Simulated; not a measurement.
Take CdS in the zinc blende structure (space group F-43m, No. 216; a = 5.927 Å) as the base. Axes: x, y, z lie along the cube axes.

Level of theory: plane-wave PAW DFT at the PBE level (unnamed code 420 eV), no SOC.

Base values:

| Property | Value |
|---|---|
| Valence-band top at Γ | 0.00, 0.00, 0.00 eV |

Now apply this change: biaxial strain −1.50 %, plane normal [001], relaxed out of plane (Cartesian); in-plane vectors clamped, the third vector and the atoms free.

Question: What happens to the energy relative to the base, valence-band top at Γ and ratio −ε⊥/ε∥?

Answer: The energy increases by 1.8 meV/atom; the valence-band top at Γ (three highest levels, from the VBM) goes from 0.00, 0.00, 0.00 eV to 0.00, 0.00, -0.11 eV; the ratio −ε⊥/ε∥ is 1.38.

The levels and masses belong to the bands next to the band gap. No phonon test of stability was made.
